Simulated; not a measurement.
Consider this model of molten Hf₁₈O₃₇H₂. The frame is taken from the liquid, at a set temperature of 3300 K (mean kinetic temperature of the stretch 3433 K), run with the CHGNet potential and a short-range wall. O atoms were pushed apart under 1.9 Å during the dynamics, to hinder bonds among them. The volume is set by the preparation, not predicted. It is a model cell: composition and starting density were chosen by hand, and all elements were melted together. The stretch lasted under a few ps.

```
Hf18H2O37
1.0
    8.97223     0.00000     0.00000
    0.00000     8.97223     0.00000
    0.00000     0.00000     8.97223
Hf O H
18 37 2
Direct
  0.62556   0.49341   0.85249
  0.94481   0.32158   0.03326
  0.07490   0.74089   0.17682
  0.62449   0.85036   0.62955
  0.29962   0.80437   0.84664
  0.51163   0.16919   0.77261
  0.50316   0.65562   0.28410
  0.07874   0.88894   0.58531
  0.84657   0.55941   0.47826
  0.16446   0.09677   0.03556
  0.45075   0.07156   0.38313
  0.81150   0.15514   0.39816
  0.07059   0.32493   0.66646
  0.90494   0.65387   0.84579
  0.28199   0.49838   0.96502
  0.82278   0.99143   0.01304
  0.57547   0.20780   0.10884
  0.18239   0.43048   0.37766
  0.12445   0.51392   0.61435
  0.93615   0.73580   0.63716
  0.00240   0.10136   0.52933
  0.81751   0.23344   0.17378
  0.29799   0.56699   0.16111
  0.35215   0.04769   0.92787
  0.59854   0.34489   0.70132
  0.71742   0.62539   0.71867
  0.75321   0.91036   0.83698
  0.49252   0.38869   0.99370
  0.35699   0.82651   0.32651
  0.04886   0.52786   0.00016
  0.02187   0.96463   0.12464
  0.24647   0.84735   0.04719
  0.51861   0.88711   0.81628
  0.90328   0.45568   0.75331
  0.21494   0.32008   0.82322
  0.09467   0.30363   0.19747
  0.60799   0.77130   0.43467
  0.72645   0.57909   0.28678
  0.65816   0.98780   0.23701
  0.27359   0.75702   0.64438
  0.66682   0.06424   0.56949
  0.65633   0.12901   0.91706
  0.41537   0.60373   0.85093
  0.39545   0.06023   0.60102
  0.88352   0.34925   0.47444
  0.38175   0.53520   0.39515
  0.85844   0.76533   0.07614
  0.00162   0.55982   0.31027
  0.96937   0.13401   0.90806
  0.77731   0.49862   0.98593
  0.06113   0.84325   0.37942
  0.21344   0.27803   0.50883
  0.37655   0.14004   0.19943
  0.58592   0.24784   0.35376
  0.10974   0.91581   0.83347
  0.30900   0.90307   0.25709
  0.75263   0.72620   0.13201
```

The numbers are results of PBE, scalar-relativistic without spin-orbit coupling (plane waves to 420 eV, PAW), not measurements. Sampling: the zone centre alone; Fermi-Dirac width 0.1 eV; no spin polarisation.

Q: What static pressure (without the ions' kinetic part) does the frame have on this sampling and cutoff?

A: 11.91 GPa

Q: Give the forces on the atoms.

A: 
```json
[
 {"atom": "Hf1", "Fx": "-4.20", "Fy": "-0.61", "Fz": "-3.28"},
 {"atom": "Hf2", "Fx": "-0.27", "Fy": "5.54", "Fz": "-1.52"},
 {"atom": "Hf3", "Fx": "0.93", "Fy": "0.70", "Fz": "1.78"},
 {"atom": "Hf4", "Fx": "0.77", "Fy": "1.28", "Fz": "4.29"},
 {"atom": "Hf5", "Fx": "5.36", "Fy": "4.39", "Fz": "-2.46"},
 {"atom": "Hf6", "Fx": "-5.33", "Fy": "-4.40", "Fz": "-3.93"},
 {"atom": "Hf7", "Fx": "0.09", "Fy": "-0.82", "Fz": "-0.34"},
 {"atom": "Hf8", "Fx": "2.98", "Fy": "0.77", "Fz": "1.60"},
 {"atom": "Hf9", "Fx": "-0.06", "Fy": "1.71", "Fz": "-1.23"},
 {"atom": "Hf10", "Fx": "4.69", "Fy": "-2.60", "Fz": "-1.70"},
 {"atom": "Hf11", "Fx": "2.69", "Fy": "-1.83", "Fz": "4.29"},
 {"atom": "Hf12", "Fx": "-0.65", "Fy": "-1.01", "Fz": "1.98"},
 {"atom": "Hf13", "Fx": "-2.43", "Fy": "-3.66", "Fz": "0.24"},
 {"atom": "Hf14", "Fx": "1.25", "Fy": "1.14", "Fz": "0.18"},
 {"atom": "Hf15", "Fx": "-2.08", "Fy": "-4.83", "Fz": "-0.22"},
 {"atom": "Hf16", "Fx": "-0.79", "Fy": "-0.65", "Fz": "0.78"},
 {"atom": "Hf17", "Fx": "-1.19", "Fy": "0.17", "Fz": "3.55"},
 {"atom": "Hf18", "Fx": "1.84", "Fy": "3.45", "Fz": "-1.17"},
 {"atom": "O19", "Fx": "0.37", "Fy": "2.32", "Fz": "-3.42"},
 {"atom": "O20", "Fx": "-1.14", "Fy": "0.01", "Fz": "-1.33"},
 {"atom": "O21", "Fx": "-1.83", "Fy": "-0.79", "Fz": "0.11"},
 {"atom": "O22", "Fx": "-2.57", "Fy": "-1.54", "Fz": "0.45"},
 {"atom": "O23", "Fx": "-0.88", "Fy": "1.27", "Fz": "0.67"},
 {"atom": "O24", "Fx": "0.25", "Fy": "3.25", "Fz": "-0.58"},
 {"atom": "O25", "Fx": "0.26", "Fy": "0.66", "Fz": "-1.00"},
 {"atom": "O26", "Fx": "-1.65", "Fy": "4.02", "Fz": "-3.01"},
 {"atom": "O27", "Fx": "3.53", "Fy": "-3.07", "Fz": "-1.59"},
 {"atom": "O28", "Fx": "-1.65", "Fy": "-3.16", "Fz": "2.52"},
 {"atom": "O29", "Fx": "-0.63", "Fy": "4.00", "Fz": "-0.88"},
 {"atom": "O30", "Fx": "1.31", "Fy": "2.49", "Fz": "-0.65"},
 {"atom": "O31", "Fx": "-0.89", "Fy": "0.22", "Fz": "1.72"},
 {"atom": "O32", "Fx": "-1.52", "Fy": "-1.82", "Fz": "5.67"},
 {"atom": "O33", "Fx": "-2.41", "Fy": "-1.20", "Fz": "-1.20"},
 {"atom": "O34", "Fx": "-0.04", "Fy": "-2.13", "Fz": "0.55"},
 {"atom": "O35", "Fx": "1.41", "Fy": "-0.61", "Fz": "3.80"},
 {"atom": "O36", "Fx": "0.91", "Fy": "-1.75", "Fz": "-2.38"},
 {"atom": "O37", "Fx": "0.26", "Fy": "0.09", "Fz": "0.76"},
 {"atom": "O38", "Fx": "-1.51", "Fy": "-0.27", "Fz": "0.45"},
 {"atom": "O39", "Fx": "0.35", "Fy": "1.55", "Fz": "-1.42"},
 {"atom": "O40", "Fx": "-1.89", "Fy": "1.20", "Fz": "-2.80"},
 {"atom": "O41", "Fx": "1.27", "Fy": "-0.13", "Fz": "-0.94"},
 {"atom": "O42", "Fx": "2.19", "Fy": "1.33", "Fz": "3.55"},
 {"atom": "O43", "Fx": "1.64", "Fy": "1.56", "Fz": "-1.02"},
 {"atom": "O44", "Fx": "-0.30", "Fy": "0.16", "Fz": "-0.66"},
 {"atom": "O45", "Fx": "-0.46", "Fy": "-0.71", "Fz": "-0.04"},
 {"atom": "O46", "Fx": "0.34", "Fy": "-1.83", "Fz": "2.55"},
 {"atom": "O47", "Fx": "-2.96", "Fy": "-1.72", "Fz": "0.98"},
 {"atom": "O48", "Fx": "0.70", "Fy": "1.01", "Fz": "0.68"},
 {"atom": "O49", "Fx": "0.01", "Fy": "2.81", "Fz": "0.69"},
 {"atom": "O50", "Fx": "2.31", "Fy": "-0.56", "Fz": "3.61"},
 {"atom": "O51", "Fx": "-0.14", "Fy": "-1.28", "Fz": "-2.51"},
 {"atom": "O52", "Fx": "1.90", "Fy": "-2.71", "Fz": "-0.86"},
 {"atom": "O53", "Fx": "-2.67", "Fy": "0.92", "Fz": "-2.42"},
 {"atom": "O54", "Fx": "0.75", "Fy": "-0.03", "Fz": "-0.84"},
 {"atom": "O55", "Fx": "-2.34", "Fy": "-0.08", "Fz": "-1.48"},
 {"atom": "H56", "Fx": "0.54", "Fy": "-2.21", "Fz": "0.11"},
 {"atom": "H57", "Fx": "3.60", "Fy": "0.00", "Fz": "-0.71"}
]
```
(forces in eV/Å)
